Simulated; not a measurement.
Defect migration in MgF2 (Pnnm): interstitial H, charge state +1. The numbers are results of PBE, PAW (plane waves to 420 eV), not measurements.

Cell of 72 host sites held at the relaxed PBE lattice; the Γ point alone; Fermi-Dirac width 0.01 eV, spin-restricted; finite-size errors left in. Static, classical nuclei. The charge state is imposed; whether it is stable for some Fermi level was not computed. Sites that were not tried may lie lower. The start lies 0.16 eV above the lowest site run (PBE).

Barriers: single points on a 2×2×2 k-point mesh shifted by half a step at the bands' geometries.

Relaxed starting cell (atoms counted from 1):

```
Mg24F48H
1.0
    9.39184     0.00000     0.00000
    0.00000     9.40091     0.00000
    0.00000     0.00000     9.27870
Mg F H
24 48 1
Direct
  0.25192   0.24807   0.16627
  0.25120   0.24879   0.50017
  0.25512   0.24610   0.83642
  0.24889   0.75050   0.16510
  0.26049   0.75939   0.49173
  0.25178   0.75693   0.83830
  0.75057   0.25298   0.16722
  0.74456   0.24666   0.49936
  0.74356   0.24647   0.83617
  0.75082   0.74933   0.16745
  0.73978   0.76142   0.50055
  0.75103   0.74813   0.83363
  0.99880   0.00065   0.00053
  0.99915   0.00198   0.33257
  0.99863   0.00374   0.66695
  0.99906   0.50108   0.00280
  0.00820   0.49381   0.32809
  0.99964   0.46773   0.68098
  0.50290   0.99815   0.00141
  0.49973   0.00432   0.33082
  0.49754   0.00018   0.66832
  0.49878   0.50089   0.00013
  0.49983   0.49993   0.33323
  0.49946   0.49973   0.66660
  0.40313   0.09888   0.16567
  0.39920   0.09698   0.50058
  0.40227   0.09493   0.83448
  0.40138   0.59944   0.16704
  0.40094   0.60077   0.50096
  0.39530   0.59909   0.82994
  0.90146   0.10049   0.16711
  0.90005   0.09870   0.49987
  0.90006   0.09883   0.83409
  0.90448   0.59784   0.17083
  0.92319   0.62093   0.51288
  0.90458   0.59184   0.82894
  0.10054   0.40031   0.16417
  0.09394   0.40135   0.50339
  0.10431   0.39848   0.84233
  0.09644   0.90102   0.16730
  0.09892   0.90274   0.49932
  0.09717   0.90151   0.83131
  0.59880   0.40370   0.16735
  0.59623   0.40129   0.50047
  0.59604   0.40266   0.83324
  0.60008   0.90097   0.16825
  0.59117   0.90466   0.49979
  0.59774   0.89911   0.83238
  0.15345   0.14895   0.00055
  0.15094   0.15349   0.33395
  0.14941   0.15562   0.66817
  0.15030   0.65357   0.99737
  0.15341   0.65171   0.33507
  0.12439   0.66012   0.64437
  0.65116   0.15132   0.00260
  0.65156   0.15338   0.33209
  0.64827   0.14998   0.66729
  0.65296   0.65049   0.99971
  0.65610   0.64998   0.33802
  0.65435   0.65092   0.66414
  0.35075   0.34698   0.00105
  0.34619   0.34972   0.33453
  0.34587   0.34913   0.66710
  0.34916   0.84920   0.00176
  0.35001   0.85163   0.32716
  0.34433   0.84550   0.66728
  0.84744   0.34952   0.99881
  0.84818   0.35383   0.33849
  0.84133   0.34259   0.66687
  0.84990   0.84524   0.99954
  0.84712   0.84899   0.33610
  0.84793   0.84914   0.66591
  0.01704   0.66753   0.56945
```
Cell charge +1.

End state 1 differs by these moves (Å; atoms that move under 0.08 Å are left out):

| atom | element | Δx | Δy | Δz |
|---|---|---|---|---|
| 5 | Mg | 0.24 | 0.26 | 0.07 |
| 11 | Mg | 0.06 | -0.12 | 0.00 |
| 17 | Mg | -0.18 | -0.04 | 0.03 |
| 18 | Mg | -0.12 | 0.18 | -0.13 |
| 29 | F | 0.05 | 0.09 | 0.00 |
| 35 | F | -0.28 | -0.30 | -0.12 |
| 38 | F | -0.05 | -0.06 | -0.04 |
| 39 | F | -0.05 | 0.07 | -0.11 |
| 41 | F | 0.10 | 0.05 | 0.01 |
| 53 | F | -0.07 | -0.04 | 0.32 |
| 54 | F | 0.18 | -0.14 | -0.23 |
| 59 | F | -0.05 | 0.02 | -0.06 |
| 66 | F | 0.06 | 0.06 | 0.13 |
| 68 | F | -0.05 | -0.10 | -0.06 |
| 73 | H | 1.07 | -0.33 | -0.63 |

**Question.** Give the forward and backward barriers to end state 1 at the level PBE, PAW.

**Answer.** forward 0.44 eV, backward 0.029 eV; at the saddle point atom 73 has neighbours F at 1.01, F at 1.55, F at 1.96; Mg at 2.12 Å. The saddle point's order was not checked.
